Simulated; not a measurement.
CH3 on the 1x1 (0001) surface of hcp Ti, one in a 2x2 cell: adsorption energies (eV for each) against CH4(g) − ½ H2(g) (plane waves, PAW). Structures relaxed with PBE; the other functionals are single points on them, with slab and gas at the same level. No dispersion, zero-point or thermal terms. Rows are starts at which the adsorbate stayed; left out, since it moved away, changed or didn't bind there, or the run didn't converge: bridge Ti-Ti (span 2.9 Å). Top Ti is left out too, as it was run with spin and the hollows without.

Set-up: 20 atoms, 6.8 Å thick at the start under the adsorbate (thin: gaps and levels are the slab's own); mesh 6x6x1; 0.1 eV smearing; dipole correction on; 8 atoms held, the rest relaxed; each run with such symmetry as its start has; no spin polarization, no spin-orbit, no U, no dispersion correction.

```csv
site,PBE,RPBE,r2SCAN
hollow Ti-Ti-Ti,-0.28,-0.05,___
hollow Ti-Ti-Ti over Ti at depth 2.2 Å,-0.27,-0.05,___
```

What belongs in the gaps?


- hollow Ti-Ti-Ti, r2SCAN: -0.56
- hollow Ti-Ti-Ti over Ti at depth 2.2 Å, r2SCAN: -0.49

At both hollows RPBE binds CH3 more weakly than PBE, and r2SCAN more strongly. The two hollows lie within 0.02 eV of each other with PBE and RPBE, but not with r2SCAN.

The program is a quantum-chemistry and plane-wave code.
